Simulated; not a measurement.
## Effect of strain tensor (xx, yy, zz, yz, xz, xy) = (−0.15, +1.65, +0.17, +0.95, +0.45, +0.54) % on SrZrO3

The parent structure is SrZrO$_{3}$ (space group P4mm, No. 99; a = 4.111 Å, c = 4.192 Å; a cell from a computed database, its experimental status unchecked). Axes: x, y, z lie along a, b, c of the conventional cell.

Perturbation: the symmetric strain tensor [-0.0015 0.0053 0.0045; 0.0053 0.0165 0.0095; 0.0045 0.0095 0.0017]; the atoms relax in the strained cell.

The values are results of DFT with PBEsol, PAW potentials and a 420 eV plane-wave cutoff, scalar-relativistic without spin-orbit coupling, not measurements. k-mesh 8×8×8 (Γ-centred); smearing 0.05 eV (Fermi–Dirac).

| quantity | base | changed | shift |
|---|---|---|---|
| volume per atom | 14.17 Å³ | 14.41 Å³ | +0.235 Å³ |
| space group | P4mm (No. 99) | P1 (No. 1) | – |
| shortest interatomic distance | 2.004 Å | 2.012 Å | +0.0087 Å |
| energy relative to the base (free energy F) | 0 meV/atom | +4.1 meV/atom | +4.1 meV/atom |
| pressure (mean of the normal stresses, compression positive) | 0.00 GPa | -2.24 GPa | -2.24 GPa |
| band gap | 3.35 eV | 3.36 eV | +0.01 eV |
| gap character | – | indirect, R → Γ | – |
| smallest direct gap | 3.64 eV | 3.64 eV | 0.00 eV |
| largest internal atomic displacement | – | 0.117 Å | – |
| stress (xx, yy, zz, yz, xz, xy; compression positive) | – | (-0.82, -3.85, -2.06, -0.48, -0.38, -0.70) GPa | – |

Cost of the whole job for the changed cell (relaxation, final SCF and bands): around 110 core-seconds (rough).

Stability against distortions was not tested. k-point labels follow each cell's own Brillouin zone.
